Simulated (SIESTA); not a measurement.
SIESTA 5.4.2, DFT, PBE, numerical atomic orbitals DZP, PseudoDojo PBE standard norm-conserving (rewritten from UPF to PSML): AlCo, atoms displaced (from the phase in space group 221, mp-284), 2 atoms, spin-polarised from a ferromagnetic start (3 μB on Co), ending non-magnetic. Basis and mesh were picked for this test and aren't claimed converged.

```json
{
  "cell": "2.82, 2.82, 2.82 Å; 90, 90, 90°",
  "distance_to_the_nearest_atom": "2.42 to 2.42 Å",
  "task": "scf",
  "k mesh": "10×10×10",
  "PAO.BasisSize": "DZP",
  "PAO.EnergyShift": "0.01 Ry",
  "MeshCutoff": "300 Ry",
  "ElectronicTemperature": "1000 K",
  "MaxSCFIterations": "200",
  "SCF.DM.Tolerance": "0.0001",
  "spin": "polarized",
  "Diag.ParallelOverK": "true",
  "SolutionMethod": "diagon (default)",
  "Diag.Algorithm": "Divide-and-Conquer (default)",
  "SCF.Mix": "Hamiltonian (default)",
  "SCF.H.Tolerance": "0.001 eV (default)",
  "k-points (for each spin)": "560",
  "basis_orbitals": "32",
  "electrons": "20",
  "real_space_mesh": "30×30×30"
}
```

One run each.

All on 2 ranks. Base settings, kept where nothing else is said: SCF.Mixer.Method = Pulay, SCF.Mixer.Weight = 0.1, SCF.Mixer.History = 6, SCF.Mixer.Variant = stable (default), SCF.Mixer.Restart = 0 (default). The settings tried:
- SCF.Mixer.History = 3
- SCF.Mixer.Weight = 0.01
- SCF.Mixer.Weight = 0.15
- SCF.Mixer.Method = Broyden, SCF.Mixer.Variant = not set
- SCF.Mixer.History = 10
- SCF.Mixer.History = 20
- SCF.Mixer.Weight = 0.02
- SCF.Mixer.Variant = original+SVD
- the base settings
- SCF.Mixer.Weight = 0.5
- SCF.Mixer.Restart = 15

Q: Which settings need the fewest SCF iterations, which the most, and do any fail to converge?

A: Fewest SCF iterations, with those close behind: SCF.Mixer.Weight = 0.5 (14); SCF.Mixer.Weight = 0.15 (17). Most among those that reach the base run's result: SCF.Mixer.History = 3 (31); SCF.Mixer.Weight = 0.01 (28); SCF.Mixer.History = 20 (28). All converged.

```tsv
setting	SCF iterations	end
SCF.Mixer.Weight = 0.5	14	converged
SCF.Mixer.Weight = 0.15	17	converged
SCF.Mixer.Method = Broyden, SCF.Mixer.Variant = not set	18	converged
SCF.Mixer.Variant = original+SVD	19	converged
the base settings	20	converged
SCF.Mixer.Restart = 15	21	converged
SCF.Mixer.History = 10	21	converged
SCF.Mixer.Weight = 0.02	26	converged
SCF.Mixer.History = 20	28	converged
SCF.Mixer.Weight = 0.01	28	converged
SCF.Mixer.History = 3	31	converged
```
